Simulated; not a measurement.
ZrSi2 (model structure, started from the MoSi2 type, I4/mmm, No. 139, 3 atoms in the cell): properties by level of theory

```
level (code)         lattice constant a (Å)  lattice parameter c (Å)  enthalpy of formation (eV/atom)
-------------------  ----------------------  -----------------------  -------------------------------
PBE                          3.288                    9.170                           -0.392
PBEsol                       3.256                    9.099                           -0.492
PBE-D3(BJ)                   3.238                    9.096                           -0.504
```

The program's density-functional and Hartree–Fock values are scalar-relativistic unless marked +SOC, with PAW data made under PBE.

Static lattice: no zero-point or thermal effects.

A model structure was made by putting elements into a prototype or built by hand; it is no filed structure, need not be a known phase, and can be a saddle point held by its symmetry.

The program is a quantum-chemistry and plane-wave code.
